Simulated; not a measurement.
This concerns the formation energy of Na4C23 (Pm-3n) from the elements. Reaction: 4 Na (bcc) + 23 C (graphite) → Na4C23 (Pm-3n). The sign is products less reactants. The value is per atom of the solid.

Na4C23 (Pm-3n), 54 atoms in the cell; this is a structure built by hand that this text hasn't matched to a measured one, k-point mesh 5×5×5 on the run's own vectors.
```
Na4C23
1.0
    6.97187     0.00000     0.00000
    0.00000     6.97187     0.00000
    0.00000     0.00000     6.97187
Na C
8 46
Direct
  0.00000   0.00000   0.00000
  0.50000   0.50000   0.50000
  0.25000   0.50000   0.00000
  0.00000   0.75000   0.50000
  0.75000   0.50000   0.00000
  0.00000   0.25000   0.50000
  0.50000   0.00000   0.75000
  0.50000   0.00000   0.25000
  0.25000   0.00000   0.50000
  0.50000   0.75000   0.00000
  0.75000   0.00000   0.50000
  0.50000   0.25000   0.00000
  0.00000   0.50000   0.75000
  0.00000   0.50000   0.25000
  0.18594   0.18594   0.18594
  0.31406   0.68594   0.68594
  0.81406   0.81406   0.18594
  0.68594   0.31406   0.68594
  0.18594   0.81406   0.81406
  0.31406   0.31406   0.31406
  0.81406   0.18594   0.81406
  0.68594   0.68594   0.31406
  0.81406   0.81406   0.81406
  0.68594   0.31406   0.31406
  0.18594   0.18594   0.81406
  0.31406   0.68594   0.31406
  0.81406   0.18594   0.18594
  0.68594   0.68594   0.68594
  0.18594   0.81406   0.18594
  0.31406   0.31406   0.68594
  0.00000   0.30227   0.13233
  0.19773   0.50000   0.63233
  0.00000   0.69773   0.13233
  0.80227   0.50000   0.63233
  0.00000   0.69773   0.86767
  0.19773   0.50000   0.36767
  0.00000   0.30227   0.86767
  0.80227   0.50000   0.36767
  0.13233   0.00000   0.30227
  0.63233   0.19773   0.50000
  0.13233   0.00000   0.69773
  0.63233   0.80227   0.50000
  0.86767   0.00000   0.69773
  0.36767   0.19773   0.50000
  0.86767   0.00000   0.30227
  0.36767   0.80227   0.50000
  0.50000   0.63233   0.80227
  0.30227   0.13233   0.00000
  0.50000   0.63233   0.19773
  0.69773   0.13233   0.00000
  0.50000   0.36767   0.19773
  0.30227   0.86767   0.00000
  0.50000   0.36767   0.80227
  0.69773   0.86767   0.00000
```

Na (bcc, Im-3m), 1 atom in the cell, k-point mesh 20×20×20 on the run's own vectors. Conventional cell: a = 4.083 Å, b = 4.083 Å, c = 4.083 Å, α = 90.00°, β = 90.00°, γ = 90.00°.

C (graphite, P6₃/mmc), 4 atoms in the cell, k-point mesh 18×18×6 on the run's own vectors. Conventional cell: a = b = 2.465 Å, c = 6.742 Å, α = β = 90.00°, γ = 120.00°.

Computed with an electronic-structure code (plane waves, PAW), the program's default PAW set, cutoff 420 eV, 500 eV for r2SCAN. The structures are at rest with PBE+D3(BJ); other levels are single points on them. Neutral cells; Fermi-Dirac smearing of at most 0.10 eV in the solids, energies taken to zero width. The lattices are those relaxed with PBE+D3(BJ), so at other levels the solids can be strained, which adds to the spread. Larger cells are relaxed from a start prepared with the learned potential CHGNet, on a coarser mesh till forces fall under 0.03 eV/Å, which some starts already meet. A dispersion term (D3(BJ), or D4 for r2SCAN) was computed beside these levels and is taken off wherever the name lacks it. Static lattices, no vibrational contributions. The structures are the rest points that the relaxations reached, not proven lowest.

### Question
Give the value at the level PBE+D3(BJ).

### Answer
0.72 eV/atom, for 4 Na (bcc) + 23 C (graphite) → Na4C23 (Pm-3n).

### Question
What do the other levels give, and how wide is the spread?

### Answer
```
Level      value (eV/atom)  less PBE+D3(BJ)
---------  ---------------  ---------------
r2SCAN                0.78             0.06
r2SCAN+D4             0.76             0.04
```

The levels shown span 0.06 eV/atom, from PBE+D3(BJ) (0.72) to r2SCAN (0.78).

The program is a first-principles code.
